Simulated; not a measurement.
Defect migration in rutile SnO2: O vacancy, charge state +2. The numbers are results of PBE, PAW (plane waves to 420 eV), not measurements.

Settings: 72 host sites, the relaxed PBE lattice, a 2×2×2 k-point mesh shifted by half a step, smearing 0.01 eV, spin-restricted, no image-charge correction. Energies are static. The charge state is imposed; whether it is stable for some Fermi level was not computed. Forms of the defect that were not tried may lie lower.

Image 2 of the converged band (a nearby O atom hops onto the vacant site), 0.79 eV above the start, with the true forces in eV/Å:

```xyz
71
Lattice="9.655 0.000 0.000 0.000 9.655 0.000 0.000 0.000 9.715" Properties=species:S:1:pos:R:3:forces:R:3 pbc="T T T"
Sn    -0.134    -0.131     0.002   -0.0452   -0.0482    0.0026
Sn    -0.015    -0.017     3.249   -0.0046   -0.0047   -0.0081
Sn    -0.014    -0.017     6.470   -0.0084   -0.0078    0.0068
Sn     0.034     4.803     0.002   -0.0238    0.0172    0.0036
Sn    -0.017     4.848     3.245   -0.0054   -0.0145    0.0052
Sn    -0.018     4.848     6.475   -0.0061   -0.0135   -0.0079
Sn     4.828     0.008     0.002    0.0007   -0.0063    0.0073
Sn     4.847    -0.016     3.244   -0.0150   -0.0030   -0.0123
Sn     4.847    -0.016     6.475   -0.0123   -0.0053    0.0039
Sn     4.917     4.921     0.002   -0.0904   -0.0901    0.0038
Sn     4.847     4.845     3.249   -0.0157   -0.0158   -0.0112
Sn     4.847     4.844     6.470   -0.0128   -0.0121    0.0087
Sn     2.419     2.404     1.843   -0.0357   -0.0012   -0.0815
Sn     2.419     2.423     4.860    0.0156    0.0110   -0.0074
Sn     2.420     2.404     7.877   -0.0408   -0.0062    0.0353
Sn     2.421     7.242     1.618    0.0086   -0.0075   -0.0111
Sn     2.417     7.243     4.860   -0.0047   -0.0099   -0.0013
Sn     2.421     7.242     8.101    0.0081   -0.0079    0.0127
Sn     7.244     2.422     1.618   -0.0111    0.0069   -0.0110
Sn     7.240     2.415     4.860   -0.0108   -0.0067   -0.0013
Sn     7.244     2.421     8.101   -0.0099    0.0063    0.0126
Sn     7.238     7.227     1.642   -0.0431   -0.0290   -0.0155
Sn     7.247     7.247     4.860    0.0028   -0.0013   -0.0015
Sn     7.238     7.227     8.077   -0.0423   -0.0296    0.0167
O      1.461     1.451     3.311    0.0030    0.0037   -0.0167
O      1.461     1.451     6.408    0.0043    0.0060    0.0333
O      1.462     6.327     0.002   -0.0025    0.0151   -0.0001
O      1.462     6.341     3.229   -0.0104   -0.0171   -0.0068
O      1.462     6.341     6.491   -0.0119   -0.0179    0.0068
O      6.337     1.454     0.002    0.0066   -0.0049   -0.0025
O      6.335     1.463     3.227   -0.0057   -0.0061   -0.0031
O      6.335     1.463     6.493   -0.0065   -0.0071    0.0028
O      6.330     6.334     0.002   -0.0339   -0.0361    0.0014
O      6.309     6.304     3.235   -0.0089   -0.0102    0.0175
O      6.309     6.304     6.485   -0.0080   -0.0090   -0.0179
O      0.925     3.869     1.673   -0.0508   -0.0576   -0.0401
O      0.931     3.904     4.860   -0.0062   -0.0005   -0.0005
O      0.924     3.869     8.046   -0.0413   -0.0678    0.0374
O      1.005     8.830     1.575   -0.0039    0.0030   -0.0072
O      0.930     8.717     4.859   -0.0020   -0.0038    0.0017
O      1.005     8.830     8.145   -0.0016    0.0055    0.0052
O      5.668     3.834     1.584    0.0144    0.0051    0.0179
O      5.770     3.903     4.859   -0.0128   -0.0119    0.0010
O      5.668     3.834     8.135    0.0092    0.0065   -0.0192
O      5.772     8.719     1.615   -0.0089    0.0037   -0.0026
O      5.781     8.710     4.859   -0.0069    0.0042    0.0027
O      5.772     8.718     8.104   -0.0076    0.0022    0.0014
O      3.875     0.926     1.648   -0.0474   -0.0441   -0.0156
O      3.904     0.931     4.860    0.0011   -0.0069   -0.0018
O      3.875     0.925     8.071   -0.0572   -0.0341    0.0186
O      3.836     5.670     1.589    0.0044    0.0161    0.0163
O      3.903     5.770     4.860   -0.0092   -0.0139    0.0005
O      3.836     5.670     8.130    0.0067    0.0109   -0.0170
O      8.830     1.003     1.579    0.0056   -0.0027   -0.0111
O      8.717     0.929     4.860   -0.0018   -0.0038    0.0012
O      8.829     1.003     8.141    0.0080   -0.0013    0.0098
O      8.725     5.766     1.607    0.0107   -0.0138    0.0069
O      8.711     5.780     4.860   -0.0053    0.0028    0.0007
O      8.725     5.766     8.113    0.0066   -0.0101   -0.0112
O      2.673     2.785     0.002    0.8277    0.7178    0.0261
O      3.378     3.368     3.307   -0.0276   -0.0229   -0.0211
O      3.378     3.368     6.412   -0.0298   -0.0244    0.0381
O      3.379     8.153     0.002   -0.0079   -0.0125   -0.0031
O      3.368     8.152     3.231   -0.0120   -0.0073    0.0098
O      3.368     8.152     6.488   -0.0113   -0.0058   -0.0095
O      8.163     3.371     0.002   -0.0204   -0.0081   -0.0010
O      8.145     3.369     3.233    0.0003   -0.0063    0.0068
O      8.145     3.369     6.486    0.0020   -0.0050   -0.0059
O      8.128     8.131     0.002   -0.0380   -0.0391    0.0023
O      8.182     8.178     3.224   -0.0047   -0.0051   -0.0093
O      8.183     8.178     6.495   -0.0059   -0.0060    0.0082
```
